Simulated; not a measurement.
Be₅Au (F-43m, No. 216) was calculated with PBE+SOC (plane waves, PAW).

Numerical settings: plane-wave cutoff 520 eV, PAW data made under PBE.

Computed at the level's own relaxed cell.

**Question.** Give the computed volume per atom and lattice parameter a.

**Answer.** 
volume per atom: 9.48 Å³/atom
lattice parameter a: 6.106 Å

The result took very roughly 20 core-minutes.

The program is a quantum-chemistry and plane-wave code.
